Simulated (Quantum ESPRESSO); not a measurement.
# Quantum ESPRESSO run on Ta5Sb4 (I4/m, 9 atoms in the cell): self-consistent single point

Method: PBEsol, GBRV 1.5 ultrasoft (PBESOL) pseudopotentials (plane waves; Quantum ESPRESSO 7.5).

Input:

```fortran
&control
    calculation = 'scf'
    prefix = 'run'
    outdir = './work'
    pseudo_dir = './'
    tprnfor = .true.
    tstress = .true.
/
&system
    ibrav = 0
    celldm(1) = 14.0809457061
    nat = 9
    ntyp = 2
    ecutwfc = 40
    ecutrho = 320
    occupations = 'smearing'
    smearing = 'fermi-dirac'
    degauss = 0.0073499
/
&electrons
    conv_thr = 1.0d-9
    mixing_beta = 0.5
/
ATOMIC_SPECIES
Ta   180.9479  ta_pbesol_v1.uspp.F.UPF
Sb   121.7600  sb_pbesol_v1.4.uspp.F.UPF
CELL_PARAMETERS alat
  -0.6868384446     0.6868384446     0.2377097013
   0.6868384446    -0.6868384446     0.2377097013
   0.6868384446     0.6868384446    -0.2377097013
ATOMIC_POSITIONS alat
Ta    0.0000000000    0.0000000000    0.0000000000
Ta    0.5093319170    0.4287520306    0.0000000000
Ta    0.2580864139   -0.1775065276    0.2377097013
Ta    0.1775065276    0.2580864139    0.2377097013
Ta    0.4287520306    0.8643449722    0.0000000000
Sb    0.4064435180    0.0708954642    0.0000000000
Sb    0.6159429803   -0.2803949266    0.2377097013
Sb    0.2803949266    0.6159429803    0.2377097013
Sb    0.0708954642    0.9672333712    0.0000000000
K_POINTS automatic
7 7 7  0 0 0
```

Output (repeated stretches shortened):

```
     Message from routine setup:
     using ibrav=0 with symmetry is DISCOURAGED, use correct ibrav instead
     G-vector sticks info
     --------------------
     sticks:   dense  smooth     PW     G-vecs:    dense   smooth      PW
     Sum        2331    1171    369               120903    42845    7667

     bravais-lattice index     =            0
     lattice parameter (alat)  =      14.0809  a.u.
     unit-cell volume          =    1252.3092 (a.u.)^3
     number of atoms/cell      =            9
     number of atomic types    =            2
     number of electrons       =       125.00
     number of Kohn-Sham states=           76
     kinetic-energy cutoff     =      40.0000  Ry
     charge density cutoff     =     320.0000  Ry
     scf convergence threshold =      1.0E-09
     mixing beta               =       0.5000
     number of iterations used =            8  plain     mixing
     Exchange-correlation= SLA  PW   PSX  PSC
                           (   1   4  10   8   0   0   0)

     crystal axes: (cart. coord. in units of alat)
               a(1) = (  -0.686838   0.686838   0.237710 )
               a(2) = (   0.686838  -0.686838   0.237710 )
               a(3) = (   0.686838   0.686838  -0.237710 )

     reciprocal axes: (cart. coord. in units 2 pi/alat)
               b(1) = (  0.000000  0.727973  2.103406 )
               b(2) = (  0.727973  0.000000  2.103406 )
               b(3) = (  0.727973  0.727973  0.000000 )

     ./ta_pbesol_v1.uspp.F.UPF
     Pseudo is Ultrasoft + core correction, Zval = 13.0
     Using radial grid of  921 points,  7 beta functions with:
     Q(r) pseudized with  6 coefficients,  rinner =    1.300   1.300   1.300
                                                       1.300   1.300   1.300
                                                       1.300

     ./sb_pbesol_v1.4.uspp.F.UPF
     Pseudo is Ultrasoft + core correction, Zval = 15.0
     Using radial grid of  891 points,  6 beta functions with:
     Q(r) pseudized with  8 coefficients,  rinner =    1.350   1.350   1.350
                                                       1.350   1.350

     atomic species   valence    mass     pseudopotential
     Ta               13.00   180.94790     Ta( 1.00)
     Sb               15.00   121.76000     Sb( 1.00)

      8 Sym. Ops., with inversion, found

   Cartesian axes

     site n.     atom                  positions (alat units)
         1        Ta     tau(   1) = (   0.0000000   0.0000000   0.0000000  )
         2        Ta     tau(   2) = (   0.5093319   0.4287520   0.0000000  )
         3        Ta     tau(   3) = (   0.2580864  -0.1775065   0.2377097  )
         4        Ta     tau(   4) = (   0.1775065   0.2580864   0.2377097  )
         5        Ta     tau(   5) = (   0.4287520   0.8643450   0.0000000  )
         6        Sb     tau(   6) = (   0.4064435   0.0708955   0.0000000  )
         7        Sb     tau(   7) = (   0.6159430  -0.2803949   0.2377097  )
         8        Sb     tau(   8) = (   0.2803949   0.6159430   0.2377097  )
         9        Sb     tau(   9) = (   0.0708955   0.9672334   0.0000000  )

     number of k points=    52  Fermi-Dirac smearing, width (Ry)=  0.0073
                       cart. coord. in units 2pi/alat
        k(    1) = (   0.0000000   0.0000000   0.0000000), wk =   0.0058309
        k(    2) = (   0.1039962   0.1039962   0.0000000), wk =   0.0233236
        k(    3) = (   0.2079924   0.2079924   0.0000000), wk =   0.0233236
   [... 49 lines left out ...]

     Dense  grid:   120903 G-vectors     FFT dimensions: (  81,  81,  81)

     Smooth grid:    42845 G-vectors     FFT dimensions: (  60,  60,  60)

     Initial potential from superposition of free atoms

     starting charge     120.9949, renormalised to     125.0000

     negative rho (up, down):  4.842E-01 0.000E+00

     Self-consistent Calculation

     iteration #  1     ecut=    40.00 Ry     beta= 0.50
     Davidson diagonalization with overlap
     ethr =  1.00E-02,  avg # of iterations =  3.0

     negative rho (up, down):  4.811E-01 0.000E+00

     total energy              =   -1445.14137051 Ry
     estimated scf accuracy    <       5.03234059 Ry

     iteration #  2     ecut=    40.00 Ry     beta= 0.50
     Davidson diagonalization with overlap
     ethr =  4.03E-03,  avg # of iterations =  5.6

     negative rho (up, down):  4.824E-01 0.000E+00

     total energy              =   -1443.58143758 Ry
     estimated scf accuracy    <      27.94875299 Ry

     iteration #  3     ecut=    40.00 Ry     beta= 0.50
     Davidson diagonalization with overlap
     ethr =  4.03E-03,  avg # of iterations =  3.2

     negative rho (up, down):  4.839E-01 0.000E+00

     total energy              =   -1447.16113839 Ry
     estimated scf accuracy    <       0.83409239 Ry

   [... 8 blocks of this kind left out ...]

     iteration # 12     ecut=    40.00 Ry     beta= 0.50
     Davidson diagonalization with overlap
     ethr =  1.08E-11,  avg # of iterations =  3.2

     negative rho (up, down):  4.884E-01 0.000E+00

     total energy              =   -1447.29344325 Ry
     estimated scf accuracy    <          6.5E-09 Ry

     iteration # 13     ecut=    40.00 Ry     beta= 0.50
     Davidson diagonalization with overlap
     ethr =  5.18E-12,  avg # of iterations =  2.0

     negative rho (up, down):  4.884E-01 0.000E+00

     End of self-consistent calculation

          k = 0.0000 0.0000 0.0000 (  5335 PWs)   bands (ev):

   -51.8337 -51.8223 -51.8185 -51.8185 -51.4725 -18.4996 -18.4909 -18.4909
   -18.3838 -18.3510 -18.3466 -18.3208 -18.3208 -18.3167 -18.3167 -18.2586
   -18.2405 -17.8284 -17.8284 -17.7525 -12.6978 -12.6946 -12.6918 -12.6906
   -12.6906 -12.6892 -12.6892 -12.6703 -12.6677 -12.6606 -12.6581 -12.6581
   -12.6436 -12.6393 -12.6393 -12.6351 -12.6322 -12.6322 -12.6305 -12.6153
     3.8328   5.7120   5.7120   6.7136   9.5839   9.7698  10.7665  10.7665
    12.5136  13.7712  13.7885  13.9756  14.0876  14.0876  14.4438  14.4438
    14.5716  14.8511  14.9649  14.9649  15.6573  15.6573  16.2621  16.7741
    17.4589  17.8486  17.8529  18.5605  18.5605  18.7109  18.7945  18.9866
    18.9961  18.9961  19.6537  19.6537

          k = 0.1040 0.1040 0.0000 (  5357 PWs)   bands (ev):

   -51.8333 -51.8230 -51.8185 -51.8182 -51.4725 -18.5073 -18.4928 -18.4853
   -18.3850 -18.3602 -18.3539 -18.3203 -18.3195 -18.3169 -18.3081 -18.2598
   -18.2227 -17.8348 -17.8286 -17.7531 -12.6974 -12.6948 -12.6925 -12.6905
   -12.6901 -12.6892 -12.6879 -12.6698 -12.6673 -12.6608 -12.6585 -12.6571
   -12.6439 -12.6407 -12.6391 -12.6355 -12.6324 -12.6316 -12.6312 -12.6156
     3.8949   5.5503   5.7529   6.6829   9.6028   9.8999  10.6869  10.9606
    12.4748  13.6493  13.7947  13.8755  14.1026  14.2179  14.3960  14.4126
    14.4909  14.6563  15.0331  15.3037  15.5347  15.7224  16.3839  16.8243
    17.3783  17.6416  17.7669  18.2547  18.4369  18.5010  18.6735  18.9594
    19.0377  19.1472  19.6039  19.8408

   [... 50 blocks of this kind left out ...]

     the Fermi energy is    16.1193 ev

!    total energy              =   -1447.29344325 Ry
     estimated scf accuracy    <          2.2E-10 Ry
     smearing contrib. (-TS)   =      -0.00874329 Ry
     internal energy E=F+TS    =   -1447.28469996 Ry

     The total energy is F=E-TS. E is the sum of the following terms:
     one-electron contribution =    -379.49471961 Ry
     hartree contribution      =     261.92511457 Ry
     xc contribution           =    -384.99989908 Ry
     ewald contribution        =    -944.71519585 Ry

     convergence has been achieved in  13 iterations

     negative rho (up, down):  4.884E-01 0.000E+00

     Forces acting on atoms (cartesian axes, Ry/au):

     atom    1 type  1   force =     0.00000000    0.00000000    0.00000000
     atom    2 type  1   force =     0.00261629    0.00657538   -0.00000000
     atom    3 type  1   force =    -0.00657538    0.00261629    0.00000000
     atom    4 type  1   force =    -0.00261629   -0.00657538    0.00000000
     atom    5 type  1   force =     0.00657538   -0.00261629    0.00000000
     atom    6 type  2   force =     0.00215980   -0.00087944    0.00000000
     atom    7 type  2   force =     0.00087944    0.00215980    0.00000000
     atom    8 type  2   force =    -0.00215980    0.00087944    0.00000000
     atom    9 type  2   force =    -0.00087944   -0.00215980    0.00000000

     Total force =     0.014902     Total SCF correction =     0.000062

     negative rho (up, down):  4.884E-01 0.000E+00
          total   stress  (Ry/bohr**3)                   (kbar)     P=      -14.97
  -0.00008195   0.00000000   0.00000000          -12.06        0.00        0.00
  -0.00000000  -0.00008195  -0.00000000           -0.00      -12.06       -0.00
   0.00000000  -0.00000000  -0.00014128            0.00       -0.00      -20.78

   JOB DONE.
```

The run converged in 13 iterations.

The starting cell comes from a database of published, mostly measured structures (it also holds non-ambient and calculated ones), without a prior relaxation at this level. Spin polarisation is off.

Cost on one core of a shared machine: roughly 10 min.
